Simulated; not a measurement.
# SiO2 (C222₁, No. 20, 12 atoms in the cell; start mp-7648; a measured phase of this formula has another space group): band gap by level of theory

No measured value is used here.

```csv
level (code),value (eV),cell (Å³/atom)
LDA,5.56 (direct),14.60
r²SCAN+rVV10,6.28 (direct),14.27
dielectric-dependent PBEsol hybrid,10.18 (indirect),15.29
HSE06,7.38 (indirect),15.29
PBE0,8.15 (indirect),15.29
```

Computed values are for a static lattice.  Values are at the PBEsol cell; LDA at the level's own relaxed cell; r²SCAN+rVV10 at the level's own equilibrium cell. Cutoffs and k meshes differ between the levels. The program's density-functional and Hartree–Fock values are scalar-relativistic unless marked +SOC, with PAW data made under PBE.

A start named mp-… is a Materials Project structure, which need not be a measured phase.

The program is a code for electronic structure.
